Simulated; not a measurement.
```xyz
64
Lattice="13.0443 0.5107 0.7785 0.4865 11.3879 0.1209 0.7759 0.1328 11.2806" Properties=species:S:1:pos:R:3 pbc="T T T"
Si     7.0266     0.4631     0.5922
Si     9.7956     3.2836     0.6512
Si     9.9447     0.4180     3.2262
Sn    -0.2006    -0.6130    -1.4535
Si     4.0614     2.6738     1.1131
Sn     6.7410     6.1000     1.0173
Si     9.7965     8.7644     0.6025
Sn     3.8544     0.6597     3.0236
Si     7.2689     3.1918     3.3965
Si    10.1220     6.0607     3.5026
Sn     6.9495    -0.3459     6.4180
Si     9.9813     3.1093     5.8945
Si    10.2539     0.2981     8.8529
Sn     0.0025     5.5434     0.0839
Sn     2.8462    10.7666     0.1382
Si    -0.2750     2.6913     2.5279
Sn     3.6384     4.7240     4.3181
Si     7.6106     9.1306     3.5016
Si    -0.2855    -0.0673     5.0799
Sn     4.3206     3.4193     7.1850
Si     7.4027     5.9345     6.2460
Si    10.6432     8.9072     6.0499
Sn     4.7542     0.5432     9.0411
Si     7.5014     3.5544     9.3914
Si    10.2898     5.9943     9.1807
Sn     0.2355     7.6907     2.1704
Si     0.1185     5.2406     5.4843
Sn     3.2615     7.9329     4.8615
Sn     1.7143     3.5288     8.7441
Sn     5.1140     7.5328     8.4048
Sn     7.3414     9.5268     9.1639
Sn     0.7271     8.6799     8.0259
Si     8.4951     1.7765     1.9448
Si    11.2717     4.5531     2.0728
Si    11.3679     1.7517     4.5275
Sn     1.3118     2.1142     0.3974
Si     5.4005     4.2100     2.3635
Si     8.6645     7.4645     2.2324
Sn    11.6859    10.2494     1.6426
Sn     5.6479     1.8806     5.0315
Si     8.6490     4.6391     4.6980
Si    11.7805     7.1669     4.8818
Sn     8.4940     1.8318     7.6238
Sn    11.5081     4.2706     7.6718
Sn    11.8314     2.2569     9.8383
Sn     3.0512     6.7671     1.9758
Si     6.1973    10.4141     2.0803
Si     1.1994     3.5608     4.1998
Sn     6.0740     8.0296     5.3540
Si     9.2480    10.2931     4.7199
Sn     1.4950     1.6154     6.0904
Si     6.2028     5.0562     8.0732
Sn     8.9751     7.5752     7.6027
Si    11.9646    10.4066     7.3536
Si     6.2802     1.9953    10.6871
Si     9.0309     4.7639    10.7166
Sn    12.0592     7.4754    10.3067
Sn     1.9089    10.1801     3.3839
Sn     2.1199     6.2483     7.0503
Sn     4.1553    10.8283     6.5071
Sn     3.7208     4.9535    10.8385
Sn     5.8661     8.6197    11.7994
Si     9.4328    10.4917    10.5614
Sn     2.9410     8.1027    10.3760
```

Method: PBE (plane waves to 420 eV, PAW). No spin–orbit coupling. Its k-point mesh 2×2×2 shifted by 0.5, 0.5, 0.5, Fermi–Dirac width 0.01 eV.

### Question
Give the composition and order of this alloy cell, and its volume, bond lengths and gap.

### Answer
A 64-atom cell of (Si,Sn) started in the diamond structure, site fractions Si 0.500, Sn 0.500, short-range order +0.38 among the nearest mixed sites of the first mixed sublattice (0 is random, a negative value favours unlike neighbours), space group P1 at the end, its cell sheared by up to 7° against the end member's.
- volume per atom = 26.03 Å³
- Sn–Sn bonds (within 1.22 times the sum of covalent radii) = 3.075 Å on average, from 2.851 to 3.294 (52)
- Si–Si bonds (within 1.22 times the sum of covalent radii) = 2.373 Å on average, from 2.328 to 2.424 (44)
- Si–Sn bonds (within 1.22 times the sum of covalent radii) = 2.673 Å on average, from 2.568 to 2.896 (41)
- check of the structure type = not passed: over a tenth of the atoms count other neighbours than the ideal type within 1.2 times their shortest bond (scaled by covalent radii), so no mixing enthalpy is given
- PBE gap over the mesh and listed points off it = closed or nearly so
